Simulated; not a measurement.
A periodic model of liquid or glassy (it is in mid-quench) Si24O47H2: The frame is taken from the quench, at a set temperature of 2537 K (mean kinetic temperature of the ramp that ends there 2899 K), run with the CHGNet potential and a short-range wall. O atoms were pushed apart under 1.9 Å during the dynamics, to hinder bonds among them. The volume is set by the preparation, not predicted. It is a model cell: composition and starting density were chosen by hand, and all elements were melted together. Formal charges leave 4 electrons over. The stretch lasted under a few ps.

```xyz
73
Lattice="10.2764 0.0000 0.0000 0.0000 10.2764 0.0000 0.0000 0.0000 10.2764" Properties=species:S:1:pos:R:3 pbc="T T T"
Si     9.5216     6.5709     0.4359
Si     0.3916     5.1966     7.9112
Si     8.1312     0.3885     3.2009
Si     3.2688     9.6398     5.3237
Si     7.9895     3.9586     1.0284
Si     4.1961     2.1436     4.8737
Si     5.7595     2.0220     2.1617
Si     8.2531     9.1140     7.8192
Si     2.8045     5.2327     4.2075
Si     3.0121     9.9227     8.3037
Si     1.0428     0.3246     3.9193
Si     3.5139     7.6252     9.8294
Si     6.1126     7.0280     8.3430
Si     7.8816     4.0326     8.4781
Si     1.5878     3.0600     9.4721
Si     7.6200     7.9442     4.6840
Si     4.9619     7.0407     5.3252
Si     2.0865     5.3096     1.3021
Si    10.2344     5.9723     4.8567
Si     4.2462     1.5430    10.1049
Si     9.3260     2.8552     3.8277
Si     6.2955     1.5814     7.5597
Si     0.7279     0.0568     8.9824
Si     0.5911     0.3234     1.1383
O      5.2257     2.4833     3.5070
O      4.6938     8.7598     4.8656
O      0.7466     2.1805     3.9945
O      1.2476     3.5711     7.9542
O      5.2442     6.6479     6.8871
O      3.0738     5.0495     2.4480
O      7.6044     0.3761     7.8382
O      9.0637     4.6827     7.4298
O      1.2066     5.7362     3.9922
O      0.7064     5.5268     6.1886
O      3.1666     2.7904     9.9851
O      0.1764     9.1029     8.0935
O      7.0978     2.9643     7.3781
O      0.1409     6.5117     9.0028
O      3.0800     0.8915     4.5692
O      9.2285     0.4853     1.6137
O      1.6723     0.5400     2.2558
O      7.4358     8.7390     6.1461
O      6.5078     5.3128     8.3643
O      6.6282     3.3461     1.1110
O      8.8409     5.1275     0.1222
O      1.0918     4.0611     0.2528
O      0.5994     6.2843     1.3576
O      8.9556     6.9867     4.2484
O      5.4481     1.6121     9.0712
O      2.8192     6.1130    10.2172
O      4.9164     7.6024     9.2041
O      7.5197     7.8034     8.5258
O      8.1553     1.8068     4.2922
O      4.3753     1.5273     1.3933
O      3.7632    10.0059     6.8762
O      3.6532     0.0454     9.6890
O      7.5383     9.4381     3.6678
O      6.2675     6.9743     4.4114
O      2.6944     8.5362     8.8593
O      7.9360     3.1023     9.7183
O      0.5883     1.4580     9.8165
O      5.1527     1.9477     6.3124
O      7.1521     0.9942     1.9502
O      1.8120     0.8353     8.1004
O      1.7119     9.3535     4.7049
O      9.8076    10.0668     3.5035
O      9.1911     4.5738     4.8089
O      8.5497     3.7044     2.6030
O      3.1101     3.6920     4.6556
O      0.7433     9.3607     0.1788
O      3.4581     6.5414     4.9307
H      8.1885     4.3487     4.5805
H      8.5134     0.2435     1.0037
```

All values below come from PBE, scalar-relativistic without spin-orbit coupling (plane waves to 420 eV, PAW). Sampling: the zone centre alone; Fermi-Dirac width 0.1 eV; no spin polarisation.

Q: What static pressure (without the ions' kinetic part) does the frame have on this sampling and cutoff?

A: -1.62 GPa

Q: Predict the force on each atom.

A: 
| atom | Fx | Fy | Fz |
|---|---|---|---|
| Si1 | 2.23 | 2.41 | -1.25 |
| Si2 | -3.03 | 0.32 | -1.30 |
| Si3 | 5.70 | 6.91 | -1.89 |
| Si4 | 2.23 | -0.55 | -0.82 |
| Si5 | 4.88 | 0.29 | -3.01 |
| Si6 | 0.45 | 2.91 | 0.17 |
| Si7 | 3.93 | -0.17 | -5.52 |
| Si8 | -0.41 | 0.25 | -2.58 |
| Si9 | -1.39 | -1.44 | -2.09 |
| Si10 | 0.86 | 3.59 | -2.68 |
| Si11 | -2.27 | 3.13 | -3.23 |
| Si12 | -2.73 | -3.06 | 4.76 |
| Si13 | 1.08 | -6.40 | -2.71 |
| Si14 | -2.72 | 3.17 | -5.08 |
| Si15 | 1.91 | -2.42 | -1.13 |
| Si16 | 0.26 | 2.28 | -0.21 |
| Si17 | -0.61 | 3.65 | 1.61 |
| Si18 | -5.69 | 2.80 | -6.77 |
| Si19 | -4.38 | 0.14 | 0.71 |
| Si20 | -1.57 | -0.13 | -2.56 |
| Si21 | 2.57 | 0.12 | 0.55 |
| Si22 | 0.46 | 0.99 | 1.55 |
| Si23 | -2.52 | -3.36 | -0.29 |
| Si24 | -1.68 | 0.81 | 0.46 |
| O25 | -1.75 | 0.41 | 5.51 |
| O26 | -3.12 | -0.04 | 1.08 |
| O27 | -3.38 | -0.06 | 0.18 |
| O28 | -0.52 | 1.99 | 0.96 |
| O29 | -0.06 | 1.82 | -1.04 |
| O30 | 1.55 | -0.09 | 3.45 |
| O31 | -1.37 | 0.17 | 0.05 |
| O32 | 0.38 | -0.67 | 3.10 |
| O33 | 2.98 | -0.47 | -2.94 |
| O34 | 0.60 | 1.22 | 4.39 |
| O35 | -1.10 | -0.65 | -1.59 |
| O36 | -3.39 | 1.06 | -1.46 |
| O37 | 0.95 | 0.44 | 0.42 |
| O38 | 0.66 | -2.56 | -1.45 |
| O39 | 2.42 | 1.45 | 0.70 |
| O40 | 0.98 | 0.53 | -2.26 |
| O41 | 0.27 | -0.12 | 1.54 |
| O42 | 2.08 | -1.19 | 0.19 |
| O43 | 1.74 | 0.70 | 1.83 |
| O44 | -8.81 | -2.62 | 4.39 |
| O45 | -2.45 | -2.16 | 2.11 |
| O46 | 0.48 | 2.37 | 3.91 |
| O47 | 2.51 | -1.31 | 1.62 |
| O48 | 0.85 | 0.53 | 1.75 |
| O49 | 1.81 | 0.30 | -2.06 |
| O50 | 0.87 | 0.30 | 0.75 |
| O51 | 3.14 | 0.13 | -0.18 |
| O52 | 0.23 | 1.37 | 0.30 |
| O53 | 0.85 | -0.83 | -0.89 |
| O54 | 2.70 | -0.07 | 2.09 |
| O55 | -0.66 | -0.98 | -0.59 |
| O56 | 1.50 | 2.61 | 2.09 |
| O57 | -4.65 | -10.09 | 3.74 |
| O58 | 2.31 | -0.56 | -0.86 |
| O59 | -3.48 | -3.70 | -2.20 |
| O60 | 2.49 | -1.32 | 1.97 |
| O61 | -1.03 | 2.16 | 3.93 |
| O62 | -1.65 | -0.58 | -2.48 |
| O63 | -3.86 | 1.13 | 1.76 |
| O64 | 2.61 | -1.52 | -1.83 |
| O65 | 1.20 | -1.47 | 1.72 |
| O66 | 1.53 | 0.32 | 3.33 |
| O67 | -2.20 | -4.41 | -1.54 |
| O68 | 1.74 | -0.33 | -1.11 |
| O69 | 1.81 | -1.28 | 1.17 |
| O70 | 0.36 | 0.73 | -1.22 |
| O71 | 0.49 | -1.71 | -0.72 |
| H72 | 1.88 | 2.40 | 0.96 |
| H73 | -0.04 | 0.39 | -1.23 |
(forces in eV/Å)
